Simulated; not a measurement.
Structure of amorphous Si30N40 (periodic cell): The frame is taken from the quench, at a set temperature of 300 K (the stretch ran at a mean of 420 K), run with the CHGNet potential and a short-range wall. N atoms were pushed apart under 1.9 Å during the dynamics, to hinder bonds among them. The volume is set by the preparation, not predicted. It is a model cell: composition and starting density were chosen by hand, and all elements were melted together. Levels lie close to the Fermi energy in this frame, and no moments were tried. The stretch lasted under a few ps.

```yaml
crystal:
  lattice:
    - [9.49413, 0.00000, 0.00000]
    - [0.00000, 9.49413, 0.00000]
    - [0.00000, 0.00000, 9.49413]
  atoms:
    - { symbol: Si, position: [0.44896, 0.81797, 0.40470] }
    - { symbol: Si, position: [0.35356, 0.43316, 0.73850] }
    - { symbol: Si, position: [0.36515, 0.94588, 0.13303] }
    - { symbol: Si, position: [0.09820, 0.38202, 0.56829] }
    - { symbol: Si, position: [0.96320, 0.83313, 0.61215] }
    - { symbol: Si, position: [0.73965, 0.14025, 0.71790] }
    - { symbol: Si, position: [0.92819, 0.54535, 0.49003] }
    - { symbol: Si, position: [0.71059, 0.82924, 0.81620] }
    - { symbol: Si, position: [0.03984, 0.34892, 0.26237] }
    - { symbol: Si, position: [0.70894, 0.66718, 0.29818] }
    - { symbol: Si, position: [0.99986, 0.11046, 0.70827] }
    - { symbol: Si, position: [0.99140, 0.79450, 0.33043] }
    - { symbol: Si, position: [0.80000, 0.49340, 0.06515] }
    - { symbol: Si, position: [0.25240, 0.73189, 0.11887] }
    - { symbol: Si, position: [0.58304, 0.58107, 0.95547] }
    - { symbol: Si, position: [0.80851, 0.20444, 0.16830] }
    - { symbol: Si, position: [0.89120, 0.56339, 0.78644] }
    - { symbol: Si, position: [0.38208, 0.70163, 0.87210] }
    - { symbol: Si, position: [0.92913, 0.75779, 0.06674] }
    - { symbol: Si, position: [0.23902, 0.66718, 0.58709] }
    - { symbol: Si, position: [0.50508, 0.04700, 0.65739] }
    - { symbol: Si, position: [0.42157, 0.19297, 0.17276] }
    - { symbol: Si, position: [0.12070, 0.15153, 0.06161] }
    - { symbol: Si, position: [0.89634, 0.10228, 0.42393] }
    - { symbol: Si, position: [0.22188, 0.91427, 0.80913] }
    - { symbol: Si, position: [0.83999, 0.05145, 0.98479] }
    - { symbol: Si, position: [0.60522, 0.99418, 0.33141] }
    - { symbol: Si, position: [0.24354, 0.17875, 0.78428] }
    - { symbol: Si, position: [0.60180, 0.28725, 0.92417] }
    - { symbol: Si, position: [0.28764, 0.40455, 0.02337] }
    - { symbol: N, position: [0.27542, 0.10288, 0.14117] }
    - { symbol: N, position: [0.24867, 0.48191, 0.60229] }
    - { symbol: N, position: [0.46661, 0.33475, 0.05682] }
    - { symbol: N, position: [0.71307, 0.44899, 0.90675] }
    - { symbol: N, position: [0.06620, 0.94170, 0.70222] }
    - { symbol: N, position: [0.56739, 0.74935, 0.90327] }
    - { symbol: N, position: [0.34961, 0.04163, 0.73804] }
    - { symbol: N, position: [0.08198, 0.80302, 0.16667] }
    - { symbol: N, position: [0.84934, 0.73070, 0.71686] }
    - { symbol: N, position: [0.73620, 0.12772, 0.32525] }
    - { symbol: N, position: [0.05976, 0.70942, 0.51162] }
    - { symbol: N, position: [0.96108, 0.10248, 0.10929] }
    - { symbol: N, position: [0.65398, 0.97478, 0.72663] }
    - { symbol: N, position: [0.95561, 0.47289, 0.66079] }
    - { symbol: N, position: [0.86410, 0.37795, 0.18850] }
    - { symbol: N, position: [0.06545, 0.45686, 0.40474] }
    - { symbol: N, position: [0.85601, 0.15394, 0.59286] }
    - { symbol: N, position: [0.86816, 0.71007, 0.23051] }
    - { symbol: N, position: [0.02753, 0.19636, 0.34808] }
    - { symbol: N, position: [0.92894, 0.58998, 0.97187] }
    - { symbol: N, position: [0.31136, 0.84885, 0.97742] }
    - { symbol: N, position: [0.77141, 0.57512, 0.44131] }
    - { symbol: N, position: [0.13093, 0.22945, 0.65048] }
    - { symbol: N, position: [0.69939, 0.16684, 0.02414] }
    - { symbol: N, position: [0.58373, 0.23662, 0.73941] }
    - { symbol: N, position: [0.49355, 0.00580, 0.47074] }
    - { symbol: N, position: [0.87048, 0.14605, 0.83614] }
    - { symbol: N, position: [0.29400, 0.59038, 0.01989] }
    - { symbol: N, position: [0.92015, 0.92432, 0.44832] }
    - { symbol: N, position: [0.14352, 0.33856, 0.11584] }
    - { symbol: N, position: [0.34706, 0.81593, 0.25242] }
    - { symbol: N, position: [0.46427, 0.53407, 0.82522] }
    - { symbol: N, position: [0.65149, 0.59838, 0.12840] }
    - { symbol: N, position: [0.51481, 0.03186, 0.17971] }
    - { symbol: N, position: [0.13004, 0.08897, 0.89516] }
    - { symbol: N, position: [0.24258, 0.73569, 0.75779] }
    - { symbol: N, position: [0.38920, 0.70362, 0.51159] }
    - { symbol: N, position: [0.61559, 0.81431, 0.33990] }
    - { symbol: N, position: [0.27404, 0.33410, 0.86185] }
    - { symbol: N, position: [0.83537, 0.87291, 0.96152] }
```

Method: PBE (plane waves to 420 eV, PAW). Sampling: the zone centre alone; Fermi-Dirac width 0.02 eV; no spin polarisation. One k-point is coarse where levels lie close to the Fermi energy, as here: forces can move by some tenths of an eV/Å on a denser mesh.

Question: What static pressure (without the ions' kinetic part) does the frame have on this sampling and cutoff?

Answer: 4.42 GPa

Question: Give the DFT forces beside those of the CHGNet potential, and the mean absolute difference of the components.

Answer: 
```json
[
 {"atom": "Si1", "Fx": "-0.80", "Fy": "0.06", "Fz": "0.93", "Fx CHGNet": "-0.23", "Fy CHGNet": "0.36", "Fz CHGNet": "0.58"},
 {"atom": "Si2", "Fx": "0.37", "Fy": "1.29", "Fz": "-0.55", "Fx CHGNet": "0.32", "Fy CHGNet": "0.17", "Fz CHGNet": "-0.71"},
 {"atom": "Si3", "Fx": "0.98", "Fy": "0.71", "Fz": "-0.35", "Fx CHGNet": "0.38", "Fy CHGNet": "0.58", "Fz CHGNet": "-0.33"},
 {"atom": "Si4", "Fx": "0.87", "Fy": "-0.31", "Fz": "1.15", "Fx CHGNet": "0.49", "Fy CHGNet": "0.47", "Fz CHGNet": "0.35"},
 {"atom": "Si5", "Fx": "-0.34", "Fy": "-0.55", "Fz": "-2.04", "Fx CHGNet": "-0.22", "Fy CHGNet": "-0.45", "Fz CHGNet": "-1.58"},
 {"atom": "Si6", "Fx": "-0.63", "Fy": "0.21", "Fz": "0.66", "Fx CHGNet": "-0.96", "Fy CHGNet": "0.08", "Fz CHGNet": "0.56"},
 {"atom": "Si7", "Fx": "0.07", "Fy": "1.44", "Fz": "-0.10", "Fx CHGNet": "1.01", "Fy CHGNet": "0.47", "Fz CHGNet": "0.09"},
 {"atom": "Si8", "Fx": "1.01", "Fy": "-0.83", "Fz": "1.12", "Fx CHGNet": "1.02", "Fy CHGNet": "-0.70", "Fz CHGNet": "0.73"},
 {"atom": "Si9", "Fx": "-2.09", "Fy": "-0.18", "Fz": "0.85", "Fx CHGNet": "-1.30", "Fy CHGNet": "0.02", "Fz CHGNet": "0.41"},
 {"atom": "Si10", "Fx": "0.08", "Fy": "-0.88", "Fz": "0.33", "Fx CHGNet": "-0.06", "Fy CHGNet": "-0.51", "Fz CHGNet": "-0.27"},
 {"atom": "Si11", "Fx": "-0.89", "Fy": "1.41", "Fz": "1.11", "Fx CHGNet": "-0.42", "Fy CHGNet": "0.90", "Fz CHGNet": "0.66"},
 {"atom": "Si12", "Fx": "0.32", "Fy": "0.58", "Fz": "1.43", "Fx CHGNet": "0.13", "Fy CHGNet": "0.43", "Fz CHGNet": "0.84"},
 {"atom": "Si13", "Fx": "0.66", "Fy": "0.66", "Fz": "1.29", "Fx CHGNet": "0.09", "Fy CHGNet": "0.69", "Fz CHGNet": "0.82"},
 {"atom": "Si14", "Fx": "-2.44", "Fy": "0.45", "Fz": "1.43", "Fx CHGNet": "-1.14", "Fy CHGNet": "0.44", "Fz CHGNet": "0.94"},
 {"atom": "Si15", "Fx": "2.10", "Fy": "-1.31", "Fz": "1.40", "Fx CHGNet": "1.09", "Fy CHGNet": "-0.61", "Fz CHGNet": "0.79"},
 {"atom": "Si16", "Fx": "-0.30", "Fy": "0.68", "Fz": "2.80", "Fx CHGNet": "-0.02", "Fy CHGNet": "0.24", "Fz CHGNet": "1.54"},
 {"atom": "Si17", "Fx": "-1.65", "Fy": "2.50", "Fz": "3.54", "Fx CHGNet": "-1.74", "Fy CHGNet": "2.07", "Fz CHGNet": "3.44"},
 {"atom": "Si18", "Fx": "-0.65", "Fy": "-0.50", "Fz": "0.33", "Fx CHGNet": "0.08", "Fy CHGNet": "-0.80", "Fz CHGNet": "0.56"},
 {"atom": "Si19", "Fx": "-0.02", "Fy": "-1.46", "Fz": "-0.42", "Fx CHGNet": "0.08", "Fy CHGNet": "-1.07", "Fz CHGNet": "-0.33"},
 {"atom": "Si20", "Fx": "0.36", "Fy": "0.22", "Fz": "-1.21", "Fx CHGNet": "0.34", "Fy CHGNet": "-0.14", "Fz CHGNet": "-0.72"},
 {"atom": "Si21", "Fx": "-0.20", "Fy": "0.00", "Fz": "-2.06", "Fx CHGNet": "0.31", "Fy CHGNet": "0.41", "Fz CHGNet": "-1.57"},
 {"atom": "Si22", "Fx": "2.48", "Fy": "0.18", "Fz": "-0.74", "Fx CHGNet": "1.81", "Fy CHGNet": "0.58", "Fz CHGNet": "-0.12"},
 {"atom": "Si23", "Fx": "0.47", "Fy": "0.97", "Fz": "0.94", "Fx CHGNet": "0.97", "Fy CHGNet": "1.05", "Fz CHGNet": "0.78"},
 {"atom": "Si24", "Fx": "-1.11", "Fy": "0.95", "Fz": "-0.49", "Fx CHGNet": "-0.41", "Fy CHGNet": "0.88", "Fz CHGNet": "-0.06"},
 {"atom": "Si25", "Fx": "-1.33", "Fy": "0.60", "Fz": "0.02", "Fx CHGNet": "-0.81", "Fy CHGNet": "0.42", "Fz CHGNet": "0.05"},
 {"atom": "Si26", "Fx": "0.91", "Fy": "-0.01", "Fz": "-2.16", "Fx CHGNet": "0.58", "Fy CHGNet": "0.24", "Fz CHGNet": "-1.26"},
 {"atom": "Si27", "Fx": "2.93", "Fy": "2.33", "Fz": "-0.54", "Fx CHGNet": "1.68", "Fy CHGNet": "1.51", "Fz CHGNet": "-0.32"},
 {"atom": "Si28", "Fx": "-1.39", "Fy": "-0.26", "Fz": "0.17", "Fx CHGNet": "-0.88", "Fy CHGNet": "0.12", "Fz CHGNet": "0.04"},
 {"atom": "Si29", "Fx": "1.27", "Fy": "-0.09", "Fz": "-0.03", "Fx CHGNet": "0.64", "Fy CHGNet": "0.29", "Fz CHGNet": "-0.24"},
 {"atom": "Si30", "Fx": "0.35", "Fy": "1.75", "Fz": "1.53", "Fx CHGNet": "0.34", "Fy CHGNet": "1.29", "Fz CHGNet": "1.22"},
 {"atom": "N31", "Fx": "-1.97", "Fy": "-0.79", "Fz": "-0.38", "Fx CHGNet": "-1.25", "Fy CHGNet": "-1.08", "Fz CHGNet": "-0.37"},
 {"atom": "N32", "Fx": "0.88", "Fy": "-0.55", "Fz": "1.52", "Fx CHGNet": "0.33", "Fy CHGNet": "-0.13", "Fz CHGNet": "1.14"},
 {"atom": "N33", "Fx": "-0.98", "Fy": "-1.42", "Fz": "0.62", "Fx CHGNet": "-0.41", "Fy CHGNet": "-1.01", "Fz CHGNet": "0.20"},
 {"atom": "N34", "Fx": "-0.64", "Fy": "-0.62", "Fz": "-0.08", "Fx CHGNet": "-0.33", "Fy CHGNet": "-0.44", "Fz CHGNet": "-0.10"},
 {"atom": "N35", "Fx": "0.35", "Fy": "-0.16", "Fz": "0.08", "Fx CHGNet": "0.44", "Fy CHGNet": "-0.04", "Fz CHGNet": "0.08"},
 {"atom": "N36", "Fx": "0.37", "Fy": "1.94", "Fz": "-1.66", "Fx CHGNet": "0.33", "Fy CHGNet": "1.41", "Fz CHGNet": "-1.60"},
 {"atom": "N37", "Fx": "-0.93", "Fy": "-0.75", "Fz": "1.02", "Fx CHGNet": "-0.84", "Fy CHGNet": "-0.77", "Fz CHGNet": "0.67"},
 {"atom": "N38", "Fx": "2.31", "Fy": "-0.35", "Fz": "-1.35", "Fx CHGNet": "1.51", "Fy CHGNet": "-0.28", "Fz CHGNet": "-0.77"},
 {"atom": "N39", "Fx": "-1.79", "Fy": "0.35", "Fz": "0.82", "Fx CHGNet": "-1.76", "Fy CHGNet": "0.56", "Fz CHGNet": "0.54"},
 {"atom": "N40", "Fx": "1.01", "Fy": "-0.91", "Fz": "-0.93", "Fx CHGNet": "0.85", "Fy CHGNet": "-0.74", "Fz CHGNet": "-0.69"},
 {"atom": "N41", "Fx": "0.08", "Fy": "-0.69", "Fz": "-0.96", "Fx CHGNet": "-0.01", "Fy CHGNet": "-0.43", "Fz CHGNet": "-0.80"},
 {"atom": "N42", "Fx": "-3.71", "Fy": "-0.49", "Fz": "0.42", "Fx CHGNet": "-3.41", "Fy CHGNet": "-0.38", "Fz CHGNet": "0.38"},
 {"atom": "N43", "Fx": "0.39", "Fy": "-0.72", "Fz": "0.37", "Fx CHGNet": "0.18", "Fy CHGNet": "-0.94", "Fz CHGNet": "0.18"},
 {"atom": "N44", "Fx": "1.91", "Fy": "-1.94", "Fz": "-2.83", "Fx CHGNet": "1.62", "Fy CHGNet": "-2.06", "Fz CHGNet": "-2.50"},
 {"atom": "N45", "Fx": "0.14", "Fy": "-0.57", "Fz": "-0.81", "Fx CHGNet": "-0.14", "Fy CHGNet": "-0.63", "Fz CHGNet": "-0.68"},
 {"atom": "N46", "Fx": "-0.75", "Fy": "0.01", "Fz": "0.01", "Fx CHGNet": "-0.86", "Fy CHGNet": "0.00", "Fz CHGNet": "0.25"},
 {"atom": "N47", "Fx": "2.13", "Fy": "-0.13", "Fz": "-3.07", "Fx CHGNet": "1.61", "Fy CHGNet": "0.04", "Fz CHGNet": "-2.37"},
 {"atom": "N48", "Fx": "-0.39", "Fy": "0.69", "Fz": "-0.12", "Fx CHGNet": "-0.15", "Fy CHGNet": "0.84", "Fz CHGNet": "0.35"},
 {"atom": "N49", "Fx": "-0.06", "Fy": "-1.01", "Fz": "0.78", "Fx CHGNet": "-0.65", "Fy CHGNet": "-0.89", "Fz CHGNet": "1.01"},
 {"atom": "N50", "Fx": "0.03", "Fy": "0.98", "Fz": "-0.73", "Fx CHGNet": "0.49", "Fy CHGNet": "0.81", "Fz CHGNet": "-0.48"},
 {"atom": "N51", "Fx": "-0.15", "Fy": "1.82", "Fz": "0.73", "Fx CHGNet": "-0.13", "Fy CHGNet": "1.54", "Fz CHGNet": "0.37"},
 {"atom": "N52", "Fx": "-2.37", "Fy": "0.42", "Fz": "-1.04", "Fx CHGNet": "-1.65", "Fy CHGNet": "0.25", "Fz CHGNet": "-0.75"},
 {"atom": "N53", "Fx": "-0.15", "Fy": "-1.36", "Fz": "0.11", "Fx CHGNet": "-0.29", "Fy CHGNet": "-1.12", "Fz CHGNet": "-0.01"},
 {"atom": "N54", "Fx": "0.01", "Fy": "0.52", "Fz": "1.16", "Fx CHGNet": "0.28", "Fy CHGNet": "0.03", "Fz CHGNet": "0.98"},
 {"atom": "N55", "Fx": "-1.20", "Fy": "-0.76", "Fz": "0.26", "Fx CHGNet": "-0.66", "Fy CHGNet": "-0.58", "Fz CHGNet": "0.33"},
 {"atom": "N56", "Fx": "-1.02", "Fy": "0.33", "Fz": "2.23", "Fx CHGNet": "-1.15", "Fy CHGNet": "-0.33", "Fz CHGNet": "1.93"},
 {"atom": "N57", "Fx": "1.36", "Fy": "-0.46", "Fz": "0.10", "Fx CHGNet": "0.69", "Fy CHGNet": "-0.36", "Fz CHGNet": "0.30"},
 {"atom": "N58", "Fx": "0.35", "Fy": "-0.78", "Fz": "0.64", "Fx CHGNet": "-0.12", "Fy CHGNet": "-0.64", "Fz CHGNet": "0.84"},
 {"atom": "N59", "Fx": "0.87", "Fy": "-1.82", "Fz": "-0.47", "Fx CHGNet": "0.60", "Fy CHGNet": "-1.48", "Fz CHGNet": "-0.30"},
 {"atom": "N60", "Fx": "1.69", "Fy": "-0.18", "Fz": "-1.34", "Fx CHGNet": "1.05", "Fy CHGNet": "-0.18", "Fz CHGNet": "-1.04"},
 {"atom": "N61", "Fx": "-1.03", "Fy": "-0.87", "Fz": "-1.54", "Fx CHGNet": "-1.09", "Fy CHGNet": "-0.72", "Fz CHGNet": "-1.24"},
 {"atom": "N62", "Fx": "-0.86", "Fy": "0.09", "Fz": "-1.00", "Fx CHGNet": "-0.20", "Fy CHGNet": "0.61", "Fz CHGNet": "-0.73"},
 {"atom": "N63", "Fx": "0.58", "Fy": "-1.95", "Fz": "-0.47", "Fx CHGNet": "0.36", "Fy CHGNet": "-1.90", "Fz CHGNet": "0.11"},
 {"atom": "N64", "Fx": "-0.05", "Fy": "1.29", "Fz": "-0.37", "Fx CHGNet": "-0.09", "Fy CHGNet": "0.74", "Fz CHGNet": "-0.57"},
 {"atom": "N65", "Fx": "2.14", "Fy": "-0.36", "Fz": "-1.08", "Fx CHGNet": "1.80", "Fy CHGNet": "-0.44", "Fz CHGNet": "-1.26"},
 {"atom": "N66", "Fx": "0.48", "Fy": "0.78", "Fz": "0.02", "Fx CHGNet": "0.40", "Fy CHGNet": "0.73", "Fz CHGNet": "0.15"},
 {"atom": "N67", "Fx": "-0.37", "Fy": "-0.36", "Fz": "0.79", "Fx CHGNet": "-0.52", "Fy CHGNet": "0.13", "Fz CHGNet": "0.66"},
 {"atom": "N68", "Fx": "0.68", "Fy": "-0.17", "Fz": "-0.07", "Fx CHGNet": "0.81", "Fy CHGNet": "0.03", "Fz CHGNet": "-0.14"},
 {"atom": "N69", "Fx": "0.38", "Fy": "-0.24", "Fz": "-1.61", "Fx CHGNet": "0.00", "Fy CHGNet": "-0.07", "Fz CHGNet": "-0.97"},
 {"atom": "N70", "Fx": "-1.08", "Fy": "0.62", "Fz": "-0.14", "Fx CHGNet": "-0.84", "Fy CHGNet": "0.50", "Fz CHGNet": "0.03"}
]
```
(forces in eV/Å)
Mean absolute difference 0.326 eV/Å against an r.m.s. DFT component of 1.15 eV/Å.
